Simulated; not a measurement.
Take WC (space group P-6m2, No. 187; a = 2.922 Å, c = 2.847 Å) as the base.

(Cell as relaxed with PBE.)

Levels (PAW): PBE (420 eV, without spin-orbit coupling); r2SCAN (500 eV, spin-orbit coupling left out).

Each level relaxes its own structure.

| base | PBE | r2SCAN |
|---|---|---|
| volume per atom | 10.52 Å³ | 10.42 Å³ |
| lattice parameter a | 292.2 pm | 291.2 pm |
| band gap | zero | zero |

One thing is altered: full substitution C → B; the structure is relaxed again.

```tsv
quantity	PBE	r2SCAN
shortest interatomic distance	228.4 pm	?
c/a ratio	1.014	?
```

**Question.** What does r2SCAN give?

**Answer.** 
- shortest interatomic distance, r2SCAN: 227.6 pm
- c/a ratio, r2SCAN: 1.014

PBE's shortest interatomic distance lies 0.8 pm above r2SCAN's (0.3 %); the two agree on the c/a ratio. Neither level is exact; r2SCAN is the comparison here, not a measurement.

Stability against distortions was not tested. As relaxed here, WB is a hypothetical phase, not in the database extracts checked. All final runs are without spin polarisation. An odd electron count without spin: WB.
